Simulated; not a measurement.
A structure of GaN-ML on WSe2 (WSe2 trigonal-prismatic (1H); GaN-ML a predicted or substrate-bound sheet, here free; layers strained to one cell) off equilibrium:

```
CELL_PARAMETERS angstrom
      3.28548     0.00000     0.00000
     -1.64274     2.84531     0.00000
      0.00000     0.00000    24.71000
ATOMIC_POSITIONS crystal
  Se 0.66667 0.33333 0.36423
  W  0.33333 0.66667 0.43221
  Se 0.66667 0.33333 0.50020
  Ga 0.00000 0.00000 0.63577
  N  0.66667 0.33333 0.63577
```

Calculation: PBE+D3(BJ) (plane waves to 420 eV, PAW). No spin–orbit coupling. Its k-point mesh 12×12×1, Fermi–Dirac width 0.01 eV. A dipole correction is on.

What forces act on the atoms (eV/Å, in the order given)?


| atom | Fx | Fy | Fz |
|---|---|---|---|
| Se1 | 0.000 | 0.000 | -0.082 |
| W2 | 0.000 | 0.000 | -0.044 |
| Se3 | 0.000 | 0.000 | -0.029 |
| Ga4 | 0.000 | 0.000 | 0.021 |
| N5 | 0.000 | 0.000 | 0.133 |
